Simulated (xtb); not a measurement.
xtb 6.7.1, GFN2-xTB: CC1(C)c2ccccc2-c2ccc(-c3sc(-c4c5ccccc5cc5ccccc45)c4c3OCCO4)cc21, 64 atoms. The geometry is a generated start, not checked to be a minimum at this level.

| Property | Value |
|---|---|
| run flags | --ohess |
| method | GFN2-xTB |
| --acc | 1 (default) |
| --etemp (K) | 300 (default) |
| detailed input (--input) | none: broydamp=0.4 (default) |
| basis functions | 184 |
| valence electrons | 184 |

Machine: one whole node, AMD EPYC (Zen 5), 96 cores on 1 socket, no SMT, 12 L3 cache groups; 94 cores' worth of CPU time may be used.

Times are wall-clock medians of two to five runs, from launch to exit, with nothing else on the machine. Processes are pinned to neighbouring cores unless said otherwise. The times hold for this build (conda-forge: gfortran, OpenMP (GNU), OpenBLAS with its own threads). Scratch files lie in a memory file system.

Measured so far:

| cores | layout | wall time |
|---|---|---|
| 1 | 1 thread | 23 s |
| 2 | 2 threads, 1 BLAS thread | 12 s |
| 4 | 4 threads, 1 BLAS thread | 7.1 s |

Task: Still to be tried: 8 threads, 1 BLAS thread; 16 threads, 1 BLAS thread; 32 threads, 1 BLAS thread; 48 threads, 1 BLAS thread; 64 threads, 1 BLAS thread. How far does this job scale usefully (efficiency of one half or more)?

Result: Efficiency, counted from 1 core, stays above one half up to 8 cores and is 40 % at 16. The shortest time, 3.6 s, comes at 16 cores; at 64 the run, laid out as 64 threads, 1 BLAS thread, is slower again (4.5 s). The share that grows most is that of geometry optimisation: from 15 % of the time on 1 core to 40 % on 64. The largest part on 64 cores, Hessian by displaced gradients, takes 19 s on 1 and 2.5 s there.

| cores | layout | wall time | speed-up over 1 | efficiency | core-seconds |
|---|---|---|---|---|---|
| 1 | 1 thread | 23 s | 1.0× | 100 % | 23 |
| 2 | 2 threads, 1 BLAS thread | 12 s | 1.9× | 93 % | 25 |
| 4 | 4 threads, 1 BLAS thread | 7.1 s | 3.3× | 81 % | 28 |
| 8 | 8 threads, 1 BLAS thread | 4.4 s | 5.2× | 65 % | 36 |
| 16 | 16 threads, 1 BLAS thread | 3.6 s | 6.4× | 40 % | 58 |
| 32 | 32 threads, 1 BLAS thread | 4.1 s | 5.7× | 18 % | 130 |
| 48 | 48 threads, 1 BLAS thread | 4.3 s | 5.3× | 11 % | 210 |
| 64 | 64 threads, 1 BLAS thread | 4.5 s | 5.2× | 8 % | 290 |
